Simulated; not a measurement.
**Response to strain in YN**

The reference is YN in the rock salt structure (space group Fm-3m, No. 225).

```yaml
crystal:
  lattice:
    - [0.00000, 2.45292, 2.45292]
    - [2.45292, 0.00000, 2.45292]
    - [2.45292, 2.45292, 0.00000]
  atoms:
    - { symbol: Y, position: [0.00000, 0.00000, 0.00000] }
    - { symbol: N, position: [0.50000, 0.50000, 0.50000] }
```

Strains are applied to the cell and any free atomic positions relax.

Calculations: PBE, without spin-orbit coupling.

| isotropic strain (%) | pressure (GPa) |
|---|---|
| -2.5 | 14.2 |
| -2 | ? |
| -1.5 | 7.9 |
| 0 | 0.0 |
| 0.5 | -2.3 |
| 1 | -4.5 |
| 2 | -8.3 |
| 2.5 | -10.1 |
| 3 | -11.7 |

### Question
Fit P = P₀ − Bδ + Cδ² with δ = (1 + ε)³ − 1 to the rows shown and predict the withheld row.

### Answer
Least squares on the printed values gives P₀ = 0.0 GPa, B = 163 GPa, C = 401 GPa (largest residual 0.1 GPa); this predicts 11.0 GPa, and the run gives 11.0 GPa, in agreement.

No phonon test of stability was made.
